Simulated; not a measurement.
How the lattice parameter c of TaAg (model structure, P4/mmm, No. 123, 2 atoms in the cell) moves with the method

No measured value is used here.

```json
[
 {"level (code)": "LDA", "value (Å)": "4.323"},
 {"level (code)": "PBE", "value (Å)": "4.377"},
 {"level (code)": "PBEsol", "value (Å)": "[?]"}
]
```

Task: Some entries are withheld; supply them.

Result: 
- PBEsol, value (Å): 4.318

Density-functional levels without +SOC have no spin–orbit coupling. The program's density-functional and Hartree–Fock values are scalar-relativistic unless marked +SOC, with PAW data made under PBE.

A model structure was made by putting elements into a prototype or built by hand; it is no filed structure, need not be a known phase, and can be a saddle point held by its symmetry.
